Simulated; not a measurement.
Consider Ru in the hcp (Mg type) structure (space group P6_3/mmc, No. 194; a = 2.6915 Å, c = 4.2492 Å; relaxed with 0.1 eV smearing). Axes: x lies along a and z along c of the hexagonal cell.

Structures relaxed with PBEsol (plane waves to 420 eV, PAW, spin-orbit coupling left out), earlier PAW set.

Base:

Simulated powder pattern, Cu Kα1, λ = 1.54056 Å (kinematic, ideal powder, no thermal factors, no anomalous dispersion; the 8 strongest lines at most, above 2 %, up to 2θ = 90°):

```json
[
 {"2θ (°)": "38.59", "I/Imax (%)": "25", "hkl": "(100)"},
 {"2θ (°)": "42.51", "I/Imax (%)": "25", "hkl": "(002)"},
 {"2θ (°)": "44.29", "I/Imax (%)": "100", "hkl": "(101)"},
 {"2θ (°)": "58.76", "I/Imax (%)": "14", "hkl": "(102)"},
 {"2θ (°)": "69.83", "I/Imax (%)": "16", "hkl": "(110)"},
 {"2θ (°)": "79.04", "I/Imax (%)": "17", "hkl": "(103)"},
 {"2θ (°)": "85.30", "I/Imax (%)": "19", "hkl": "(112)"},
 {"2θ (°)": "86.52", "I/Imax (%)": "14", "hkl": "(201)"}
]
```

After one change:

Simulated powder pattern, Cu Kα1, λ = 1.54056 Å (kinematic, ideal powder, no thermal factors, no anomalous dispersion; the 8 strongest lines at most, above 2 %, up to 2θ = 90°):

```tsv
2θ (°)	I/Imax (%)
39.06	33
42.66	100
43.93	69
44.29	68
44.31	67
44.61	66
44.71	65
44.76	64
```

Question: Which change produced these results?
A. uniaxial strain ε_xx = +0.82 %
B. tensor shear ε_xy = −0.59 %
C. uniaxial stress, 2 GPa tension along z
D. strain tensor (xx, yy, zz, yz, xz, xy) = (−0.23, −0.37, −0.32, −0.39, −0.30, +1.00) %

Answer: D, strain tensor (xx, yy, zz, yz, xz, xy) = (−0.23, −0.37, −0.32, −0.39, −0.30, +1.00) %. Its volume per atom is 13.20 Å³ against 13.33 Å³, and its space group is P-1 (No. 2).

Beyond what the load breaks, stability against distortions was not tested. The final runs are not spin-polarised.

The program is a first-principles code.
